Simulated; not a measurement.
A working input for Ce₂Y₂O₇ (P-4m2, 11 atoms in the cell) (DFT, LDA (PW92), plane waves, default PAW files made with PBE):

Input:
```yaml
# Ce2Y2O7
crystal:
  lattice:
    - [3.850390, 0.000000, 0.000000]
    - [0.000000, 3.850390, 0.000000]
    - [0.000000, 0.000000, 10.900000]
  atoms:
    - { symbol: Ce, position: [0.500000, 0.000000, 0.374540] }
    - { symbol: Ce, position: [0.000000, 0.500000, 0.625460] }
    - { symbol: Y, position: [0.500000, 0.000000, 0.859590] }
    - { symbol: Y, position: [0.000000, 0.500000, 0.140410] }
    - { symbol: O, position: [0.500000, 0.500000, 0.000000] }
    - { symbol: O, position: [0.000000, 0.000000, 0.234600] }
    - { symbol: O, position: [0.000000, 0.000000, 0.765400] }
    - { symbol: O, position: [0.500000, 0.500000, 0.259930] }
    - { symbol: O, position: [0.500000, 0.500000, 0.740070] }
    - { symbol: O, position: [0.500000, 0.500000, 0.500000] }
    - { symbol: O, position: [0.000000, 0.000000, 0.500000] }
kpoints:
  mp_grid:
    grid: [5, 5, 2]
hamiltonian:
  xc: lda
  pseudopotentials:
    kind: paw
scf:
  occupations:
    method: fermi_dirac
    width: 0.05
output:
  forces: true
  eigenvalues: true
  stress: true
```

The run converged in 11 iterations: free energy E − TS (on the zero of these files) -24193.7595 eV; top of the valence band (on the code's own zero) 8.87 eV; gap on the k-point mesh 1.88 eV; pressure -10.03 GPa; largest force (vector length) 0.611 eV/Å. Each of these slips is then made, one at a time:

(1)
```diff
+  max_iter: 3
```

(2)
```diff
+total_charge: 1.0
```

### Question
Predict the outcome of each change.

### Answer

(1) An iteration limit that is too low. The run ended unconverged after 3 iterations.
```
did not converge after 3 iterations: dr2 = 5.30e-2 (threshold 1.00e-7), under the density mixer `msr1`, which `scf.mixing.algorithm: auto` chose by the deck's other keys (type `scf.mixing.algorithm: msr1` to keep it); raise `scf.max_iter`, which need not help a stalled SCF, or adjust the mixing (`scf.mixing`) or, under a smearing, its width (`scf.o [...]
```

(2) An unintended net charge: one electron is taken out (87 are left of 88), and a uniform background, which also affects the pressure, keeps the periodic cell neutral. Spin polarisation, which the odd electron count may call for, was not tried. The run converged in 13 iterations without an error; against the sound input the pressure goes from -10.03 to -4.12 GPa, the largest force goes from 0.611 to 0.210 eV/Å and no clean gap remains on the mesh (levels overlap or are partly filled), against 1.88 eV before.

The starting cell comes from a database of computed structures (which also holds hypothetical and non-ambient phases and stackings), without a prior relaxation at this level. Spin-orbit coupling is off. The Ce 4f states, formally empty here, are treated without U or exact exchange, which can misplace them and with them the gap. Spin-orbit terms, which matter for f shells, are left out. In the base run, with a pressure of about -10 GPa the cell is away from its equilibrium volume at this level. The program's pressure includes its estimate of the finite-basis (Pulay) stress.

Left out of this page: 3 runs of the series with a known weakness of the program; 1 run of the series unsound by tests on forces, stress, charge or solver warnings; 1 run of the series stopped by limits of time or memory.
